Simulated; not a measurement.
How far PBE and PBEsol part for Mg2Ge, uniaxial stress, 8 GPa tension along x

The reference is Mg2Ge in the anti-fluorite structure (space group Fm-3m, No. 225; a = 6.421 Å). Axes: x, y, z lie along the cube axes.

(Cell as relaxed with PBE.)

Levels (PAW, earlier PAW set): PBE (420 eV, scalar-relativistic without spin-orbit coupling); PBEsol (420 eV, no SOC).

Each level relaxes its own structure.

| base | PBE | PBEsol |
|---|---|---|
| volume per atom | 22.06 Å³ | 21.48 Å³ |
| lattice parameter a | 6.421 Å | 6.364 Å |
| band gap | 0.17 eV | 0.08 eV |

It is then changed as follows: uniaxial stress, 8 GPa tension along x, with the cell and atoms free to relax against it.

```json
[
 {"quantity": "energy relative to the base (free energy F)", "PBE": "+54 meV/atom", "PBEsol": "+48 meV/atom"},
 {"quantity": "volume per atom", "PBE": "23.58 Å³", "PBEsol": "22.82 Å³"},
 {"quantity": "band gap", "PBE": "zero", "PBEsol": "zero"}
]
```

PBE's energy relative to the base lies 6.0 meV/atom above PBEsol's; PBE's volume per atom lies 0.755 Å³ above PBEsol's (3.3 %); the two agree on the band gap. Neither level is exact; PBEsol is the comparison here, not a measurement.

A case with no gap was solved on a k-mesh chosen for an insulator, which is coarse for it. Load acts through the strain it causes; cell and atoms are relaxed under it. Stability under load was not tested beyond the relaxation. The final runs are not spin-polarised. A zero or small gap of Mg2Ge can be the functional's error rather than a property of the material.
